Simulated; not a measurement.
**Effect of tensor shear ε_xy = +1.14 % on HgSe**

Start from HgSe in the zinc blende structure (space group F-43m, No. 216; a = 6.2600 Å). Axes: x, y, z lie along the cube axes.

Now apply this change: a pure shear with ε_xy = ε_yx = 0.0114, atoms relaxed at fixed cell.

Calculations: PBE (PAW; 420 eV plane waves; no SOC). Settings: 13×13×13 k-points, 0.05 eV Fermi–Dirac smearing.

```json
[
 {"quantity": "space group", "base": "F-43m (No. 216)", "changed": "Imm2 (No. 44)", "shift": "–"},
 {"quantity": "shortest interatomic distance", "base": "2.711 Å", "changed": "2.708 Å", "shift": "-0.003 Å"},
 {"quantity": "energy relative to the base (free energy F)", "base": "0 meV/atom", "changed": "+1.1 meV/atom", "shift": "+1.1 meV/atom"},
 {"quantity": "pressure (mean of the normal stresses, compression positive)", "base": "0.0 GPa", "changed": "0.0 GPa", "shift": "0.0 GPa"},
 {"quantity": "band gap", "base": "zero", "changed": "zero", "shift": "–"},
 {"quantity": "valley order (the lowest conduction-band minima on the path, energy above the VBM, named in the base's zone)", "base": "–", "changed": "Γ 0.02 eV; L along [1-1-1] 1.01 eV; L along [111] 1.17 eV", "shift": "–"},
 {"quantity": "largest internal atomic displacement", "base": "–", "changed": "0.015 Å", "shift": "–"},
 {"quantity": "stress (xx, yy, zz, yz, xz, xy; compression positive) (rough)", "base": "–", "changed": "(0.0, 0.0, 0.0, 0.0, 0.0, -0.5) GPa", "shift": "–"}
]
```

Final structure:

```xyz
2
Lattice="0.0357 3.1300 3.1300 3.1300 0.0357 3.1300 3.1657 3.1657 0.0000" Properties=species:S:1:pos:R:3 pbc="T T T"
Hg     0.0000     0.0000    -0.0154
Se     4.7485     4.7485     4.7104
```

Without a gap, meshes like the base's 13×13×13 leave anisotropic stresses uncertain by several tenths of a GPa, and small strain energies with them. Spin-orbit coupling, missing from the scalar runs, can matter with Hg. The cells carry an imposed strain or load. Whether these cells are dynamically stable was not tested. The final runs are not spin-polarised. Gaps under 0.05 eV, about the width of the smearing, are given as zero. The zero or small gap of HgSe can change with the level of theory.
